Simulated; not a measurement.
**CaSi2 (0 0 1) on germanium (1 1 1) (film strained to the substrate, started from cuts of the bulks and a machine-learned relaxation; slabs Ge8 and Ca6Si12, which can lie off the formulas)**

A periodic stack without vacuum, CaSi2 (0 0 1) on germanium (1 1 1) (film strained to the substrate, started from cuts of the bulks and a machine-learned relaxation; slabs Ge8 and Ca6Si12, which can lie off the formulas): substrate slab Ge8, film Ca6Si12, surface cells [[1, -1], [0, 1]] and [[1, 0], [0, 1]], film strained by +5.0 and +5.0 %, outermost planes Ge/Ge and Si/Si as cut, which need not be the usual terminations and can put a slab off its formula.

The start was prepared with a machine-learned potential, and the result is one local minimum, with the in-plane cell held and forces under 0.04 eV/Å; the film can end far from its bulk form.

Calculation: PBE (plane waves to 420 eV, PAW). Spin–orbit coupling is left out; the runs are not spin-polarised; PBE gaps are too small against experiment. Its k-point mesh 9×9×1, Fermi–Dirac width 0.05 eV.

The interface area is 14.4 Å² and the period comes out as 42.78 Å. The heights between the nearest atoms of the two slabs at the two interfaces comes out as 0.93 and 0.93 Å and the Ge–Si contacts across the interfaces within 1.22 times the sum of covalent radii is 6, mean 2.53 Å. The Ca–Ge contacts across the interfaces within 1.22 times the sum of covalent radii is 2, mean 3.07 Å.

```
CELL_PARAMETERS angstrom
      4.07279    -0.00016     0.04050
     -2.03651     3.52722     0.01576
     -0.42221     1.91702    42.80377
ATOMIC_POSITIONS crystal
  Ge 0.24075 0.67345 0.01570
  Ge 0.22166 0.63398 0.07390
  Ge 0.54858 0.28789 0.09301
  Ge 0.52856 0.25024 0.15139
  Ge 0.85541 0.90396 0.17077
  Ge 0.83657 0.86372 0.22915
  Ge 0.16351 0.51761 0.24826
  Ge 0.14382 0.47954 0.30646
  Ca 0.30077 0.79422 0.83623
  Ca 0.67445 0.54219 0.71485
  Si 0.95235 0.09689 0.88158
  Si 0.02278 0.23923 0.66959
  Si 0.65055 0.49404 0.78685
  Si 0.32466 0.84240 0.76427
  Ca 0.11979 0.43190 0.37825
  Ca 0.26489 0.72164 0.94391
  Si 0.77126 0.73522 0.42371
  Si 0.61342 0.41884 0.89846
  Si 0.46983 0.13185 0.32816
  Si 0.91462 0.02133 0.99400
  Ca 0.71010 0.61391 0.60733
  Ca 0.08379 0.36107 0.48594
  Si 0.36168 0.91717 0.65259
  Si 0.43228 0.05746 0.44059
  Si 0.05989 0.31344 0.55791
  Si 0.73401 0.66174 0.53533
```
